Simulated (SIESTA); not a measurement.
**Input and output of a self-consistent single point for LiF (Fm-3m, 2 atoms in the cell) (SIESTA)**

Method: GGA PBE, numerical atomic orbitals DZP, PseudoDojo PBE standard norm-conserving potentials (rewritten from UPF to PSML) in SIESTA.

This input was run:

```
# files in the folder: Li.psml F.psml (PseudoDojo PBE standard)
SystemName  LiF
SystemLabel lif

NumberOfAtoms                2
NumberOfSpecies              2
%block ChemicalSpeciesLabel
  1 3 Li
  2 9 F
%endblock ChemicalSpeciesLabel
LatticeConstant              2.849640 Ang
%block LatticeVectors
     0.000000000    0.707106863    0.707106863
     0.707106863    0.000000000    0.707106863
     0.707106863    0.707106863    0.000000000
%endblock LatticeVectors
AtomicCoordinatesFormat      Ang
%block AtomicCoordinatesAndAtomicSpecies
     0.000000000    0.000000000    0.000000000  1
     2.015000000    2.015000000    2.015000000  2
%endblock AtomicCoordinatesAndAtomicSpecies

XC.functional                GGA
XC.authors                   PBE
PAO.BasisSize                DZP
PAO.EnergyShift              0.01 Ry
PAO.Polarization.NonPerturbative true
MeshCutoff                   350 Ry
%block kgrid.MonkhorstPack
    7   0   0  0.0
    0   7   0  0.0
    0   0   7  0.0
%endblock kgrid.MonkhorstPack
OccupationFunction           FD
ElectronicTemperature        20.0 meV

MaxSCFIterations             150
SCF.Mixer.Method             Pulay
SCF.Mixer.Weight             0.25
SCF.Mixer.History            6
SCF.DM.Tolerance             1.0E-05
Diag.ParallelOverK           true
WriteForces                  true
```

Log, with long lists cut:

```
reinit: Reading from file input.fdf

reinit: System Name: LiF
reinit: System Label: lif

coor:   Atomic-coordinates input format  =     Cartesian coordinates
coor:                                          (in Angstroms)

siesta: Atomic coordinates (Bohr) and species
siesta:      0.00000   0.00000   0.00000  1        1
siesta:      3.80780   3.80780   3.80780  2        2

siesta: System type = bulk

initatomlists: Number of atoms, orbitals, and projectors:      2    19    21

siesta: ******************** Simulation parameters ****************************
redata: Spin configuration                          = none
redata: Time-Reversal Symmetry                      = T
redata: Number of Atomic Species                    =        2
redata: Mesh Cutoff                                 =   350.0000 Ry
redata: Net charge of the system                    =     0.0000 |e|
redata: Min. number of SCF Iter                     =        0
redata: Max. number of SCF Iter                     =      150
redata: SCF convergence failure will abort job
redata: SCF mix quantity                            = Hamiltonian
redata: Mix DM or H after convergence               =   F
redata: Recompute H after scf cycle                 =   F
redata: Mix DM in first SCF step                    =   T
redata: No kicks to SCF
redata: DM Mixing Weight for Kicks                  =     0.5000
redata: Require Harris convergence for SCF          =   F
redata: Harris energy tolerance for SCF             =     0.000100 eV
redata: Require DM convergence for SCF              =   T
redata: DM tolerance for SCF                        =     0.000010
redata: Require EDM convergence for SCF             =   F
redata: EDM tolerance for SCF                       =     0.001000 eV
redata: Require H convergence for SCF               =   T
redata: Hamiltonian tolerance for SCF               =     0.001000 eV
redata: Require (free) Energy convergence for SCF   =   F
redata: (free) Energy tolerance for SCF             =     0.000100 eV
redata: Using DFT-D3 dispersion                     =   F
redata: Using Saved Data (generic)                  =   F
redata: Method of Calculation                       = Diagonalization
redata: Electronic Temperature                      =   232.0904 K
redata: Number of TDED substeps                     =        3
redata: Dynamics option                             = Single-point calculation
redata: Save all siesta data in one NC              =   F
redata: ***********************************************************************

%block SCF.Mixers
  Pulay
%endblock SCF.Mixers

%block SCF.Mixer.Pulay
  # Mixing method
  method pulay
  variant stable

  # Mixing options
  weight 0.2500
  weight.linear 0.2500
  history 6
%endblock SCF.Mixer.Pulay

DM_history_depth set to one: no extrapolation allowed by default for geometry relaxation
Size of DM history Fstack: 1
Total number of electrons:    10.000000
Total ionic charge:    10.000000

* ProcessorY, Blocksize:    1  20

* Orbital distribution balance (max,min):    19    19

 Kpoints in:          196 . Kpoints trimmed:          172

siesta: k-grid: Number of k-points = 172
siesta: k-points from Monkhorst-Pack grid
siesta: k-cutoff (effective) =     9.974 Ang
siesta: k-point supercell and displacements
siesta: k-grid:     7     0     0      0.000
siesta: k-grid:     0     7     0      0.000
siesta: k-grid:     0     0     7      0.000

diag: Algorithm                                     = D&C
diag: Parallel over k                               =   F
diag: Use parallel 2D distribution                  =   F
diag: Parallel block-size                           = 20
diag: Parallel distribution                         =     1 x     1
diag: Used triangular part                          = Lower
diag: Absolute tolerance                            =  0.100E-15
diag: Orthogonalization factor                      =  0.100E-05
diag: Memory factor                                 =  1.0000

superc: Internal auxiliary supercell:     9 x     9 x     9  =     729
superc: Number of atoms, orbitals, and projectors:   1458  13851  15309

                        Single-point calculation

superc: Internal auxiliary supercell:     9 x     9 x     9  =     729
superc: Number of atoms, orbitals, and projectors:   1458  13851  15309

outcell: Unit cell vectors (Ang):
        0.000000    2.015000    2.015000
        2.015000    0.000000    2.015000
        2.015000    2.015000    0.000000

outcell: Cell vector modules (Ang)   :    2.849640    2.849640    2.849640
outcell: Cell angles (23,13,12) (deg):     60.0000     60.0000     60.0000
outcell: Cell volume (Ang**3)        :     16.3627
new_DM -- step:     1
Initializing Density Matrix...

Attempting to read DM from file... Failed...
DM filled with atomic data:

InitMesh: MESH = 30 x 30 x 30 = 27000
InitMesh: Mesh cutoff (required, used) =   350.000   459.468 Ry

stepf: Fermi-Dirac step function

        iscf     Eharris(eV)        E_KS(eV)     FreeEng(eV)     dDmax    Ef(eV) dHmax(eV)
   scf:    1     -868.266015     -870.014180     -870.014180  0.350410-10.996180  1.780751
   scf:    2     -870.092442     -870.059147     -870.059147  0.047692-11.199333  0.759559
   scf:    3     -870.070393     -870.067620     -870.067620  0.041358-11.433221  0.306217
   scf:    4     -870.068562     -870.068152     -870.068152  0.012535-11.647780  0.033995
   scf:    5     -870.068088     -870.068135     -870.068135  0.002755-11.626787  0.035896
   scf:    6     -870.068172     -870.068160     -870.068160  0.001623-11.623085  0.002005
   scf:    7     -870.068160     -870.068160     -870.068160  0.000119-11.622816  0.000039
   scf:    8     -870.068160     -870.068160     -870.068160  0.000002-11.622842  0.000026

SCF Convergence by DM+H criterion
max |DM_out - DM_in|         :     0.0000018176
max |H_out - H_in|      (eV) :     0.0000258418
SCF cycle converged after 8 iterations

Using DM_out to compute the final energy and forces

siesta: E_KS(eV) =             -870.0682

siesta: E_KS - E_eggbox =      -870.0682

siesta: Atomic forces (eV/Ang):
     1    0.000000    0.000000    0.000000
     2   -0.000000   -0.000000   -0.000000
   Tot   -0.000000   -0.000000   -0.000000
   Max    0.000000
   Res    0.000000    sqrt( Sum f_i^2 / 3N )
   Max    0.000000    constrained

Stress tensor Voigt[x,y,z,yz,xz,xy] (kbar):       -2.22       -2.22       -2.22       -0.21       -0.21       -0.21
(Free)E + p*V (eV/cell)     -870.0455
Target enthalpy (eV/cell)     -870.0682

siesta: Program's energy decomposition (eV):
siesta: Ebs     =      -255.362127
siesta: Eions   =      1274.372513
siesta: Ena     =       211.024691
siesta: Ekin    =       587.929145
siesta: Enl     =      -197.774269
siesta: Eso     =         0.000000
siesta: Edftu   =         0.000000
siesta: DEna    =         1.755951
siesta: DUscf   =         0.100647
siesta: DUext   =         0.000000
siesta: Ex      =      -187.818553
siesta: Ec      =       -10.913259
siesta: Exc     =      -198.731812
siesta: Eharris =      -870.068160
siesta: Etot    =      -870.068160
siesta: FreeEng =      -870.068160

siesta: Stress tensor (static) (eV/Ang**3):
siesta:    -0.001388   -0.000128   -0.000128
siesta:    -0.000128   -0.001388   -0.000128
siesta:    -0.000128   -0.000128   -0.001388

siesta: Cell volume =         16.362707 Ang**3

siesta: Pressure (static):
siesta:                Solid            Molecule  Units
siesta:           0.00001511          0.00001511  Ry/Bohr**3
siesta:           0.00138757          0.00138758  eV/Ang**3
siesta:           2.22313142          2.22314033  kBar
```

The run converged in 8 iterations.

The starting cell has typed, rounded lattice constants, without a prior relaxation at this level. Values carry the incompleteness of an atom-centred basis.
